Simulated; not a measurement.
A stack in vacuum: 2 layers of MoS2, twisted by 32.2° from the antiparallel setting (MoS2 trigonal-prismatic (1H)).

The numbers are results of PBE+D3(BJ) (plane waves to 420 eV, PAW), not measurements. Spin–orbit coupling is left out; the runs are not spin-polarised; PBE gaps are too small against experiment. Its k-point mesh 3×3×1, Fermi–Dirac width 0.01 eV. A dipole correction is on.

Problem. Predict its spacing, binding and gap.

Solution. gap between facing atomic planes: 3.19 Å
step of the vacuum level across the stack (top less bottom): 0.00 eV
interaction energy of the frozen layers: -26.1 meV/Å²
interaction energy without the D3 term at this geometry: +6.4 meV/Å²
PBE gap over the mesh and listed points off it: 1.40 eV
valence and conduction edges under the vacuum level of the lower face: 5.55 and 4.15 eV
